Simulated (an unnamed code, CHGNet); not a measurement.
# Li (bcc), {112} plane, cut in the gap of 1.40 Å, slip along 1/2<111>

One fault in a tilted periodic cell of 12 layers (16.830 Å high, held); atoms relax along the normal alone, which with the held height raises the peaks somewhat. Slip vector 2.975 Å long. Levels: PBE (unnamed code, plane waves, PAW) and the machine-learned potential CHGNet 0.3.0.

Spin-orbit coupling is left out.

```tsv
fraction of slip	CHGNet γ (mJ/m²)	PBE γ (mJ/m²)
0.000	0	0
0.083	6.0	…
0.167	21	20
0.250	43	43
0.333	67	67
0.417	84	…
0.500	94	95
0.583	90	…
0.667	74	75
0.750	49	51
0.833	23	25
0.917	6.5	…
```

What belongs in the gaps?


- 0.083, PBE γ (mJ/m²): 5.3
- 0.417, PBE γ (mJ/m²): 86
- 0.583, PBE γ (mJ/m²): 91
- 0.917, PBE γ (mJ/m²): 6.8

At the PBE peak CHGNet gives 99 % of the PBE energy.
